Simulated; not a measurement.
Rutile RuO2 was calculated with BLYP (PAW).

The input as run:

Input:
```yaml
crystal:
  lattice:
    - [4.5482816561, 0.0, 0.0]
    - [0.0, 4.5482816561, 0.0]
    - [0.0, 0.0, 3.1308528095]
  atoms:
    - { symbol: Ru, position: [0.0, 0.0, 0.0] }
    - { symbol: Ru, position: [0.5, 0.5, 0.5] }
    - { symbol: O, position: [0.3053023992, 0.3053023992, 0.0] }
    - { symbol: O, position: [0.8053023992, 0.1946976008, 0.5] }
    - { symbol: O, position: [0.1946976008, 0.8053023992, 0.5] }
    - { symbol: O, position: [0.6946976008, 0.6946976008, 0.0] }
basis:
  ecutwfc: 520
  ecutrho_ratio: 4
  xc_grid: 2
kpoints:
  mp_grid: { grid: [12, 12, 18] }
hamiltonian:
  xc: blyp
  dispersion: none
  pseudopotentials: { kind: paw }
scf:
  occupations: { method: fermi_dirac, width: 0.05 }
output:
  forces: true
  stress: true
  eigenvalues: true
relax:
  f_tol: 0.004
  escape_saddle: false
  max_steps: 80
  cell: { stress_tol: 0.02, fix: [volume] }
```

The run printed, among other lines:

```
Relaxation: its limit of steps is 80 (relax.max_steps)
Crystal: 6 atoms, lattice volume = 64.768 Å³
Basis set: ecut = 520 eV, 1751 PW (Γ), exchange–correlation on 72×72×48 points (8 copies of the dense FFT grid, shifted against one another)
Bands: 34, of which v1, the nominal top of the filled ones, is band 28 counted from 1 (27 counted from 0)
Symmetry: 16 space group operations
Space group: P42/mnm (ITA 136), of the structure as read, at distance tolerance 4.0e-5 Å
k-points: 280 of 2592
Functional: x = b88, c = lyp
SCF iter   1: F=—  HF=-14059.386935 eV  |F-HF|=—  |Δ(HF+E_count)|=         —  Δρ=2.61e-2  dr2=2.56e-1
SCF iter   2: F=—  HF=-14059.348307 eV  |F-HF|=—  |Δ(HF+E_count)|=   3.86e-2  Δρ=1.48e-2  dr2=6.65e-2
  ...
SCF 1 converged in 7 iterations: F = -14059.325870 eV  dr2 = 7.20e-9
Crystal: 6 atoms, lattice volume = 64.768 Å³
Initial density: handed on by an earlier stage of this run
SCF 2 converged in 4 iterations: F = -14059.326493 eV  dr2 = 8.97e-8
Crystal: 6 atoms, lattice volume = 64.768 Å³
SCF 3 converged in 4 iterations: F = -14059.326574 eV  dr2 = 1.40e-9
Crystal: 6 atoms, lattice volume = 64.768 Å³
SCF 4 converged in 4 iterations: F = -14059.326587 eV  dr2 = 5.08e-10
Crystal: 6 atoms, lattice volume = 64.768 Å³
SCF iter   3: F=—  HF=-14059.326584 eV  |F-HF|=—  |Δ(HF+E_count)|=  4.89e-10  Δρ=5.08e-7  dr2=7.62e-11
SCF iter   4: F=-14059.326584 eV  HF=-14059.326584 eV  |F-HF|=1.82e-12  |Δ(HF+E_count)|=  5.46e-12  Δρ=1.12e-7  dr2=5.46e-12
SCF 5 converged in 4 iterations: F = -14059.326584 eV  dr2 = 5.46e-12
SCF converged after 4 iterations
Free energy (F): -14059.326584 eV
Internal energy: -14059.297731 eV  (E = F + TS)
E sigma→0 (E₀):  -14059.312158 eV
Fermi energy:    12.680329 eV
--- Forces (eV/Å), atoms counted from 1 ---
  atom   1  Ru     0.00000000    -0.00000000     0.00000000
  atom   2  Ru     0.00000000     0.00000000     0.00000000
  atom   3  O      0.00001072     0.00001072     0.00000000
  atom   4  O      0.00001072    -0.00001072     0.00000000
  atom   5  O     -0.00001072     0.00001072     0.00000000
  atom   6  O     -0.00001072    -0.00001072     0.00000000
--- Stress (GPa, compression-positive) ---
        4.889622      -0.000000       0.000000
       -0.000000       4.889622       0.000000
        0.000000       0.000000       4.886346
  P = ⅓ Tr σ = 4.8885 GPa (48.885 kbar)
```

The cell is one volume of an energy–volume scan, off the minimum.

The PAW data were made under PBE.

The program is a quantum-chemistry and plane-wave code.
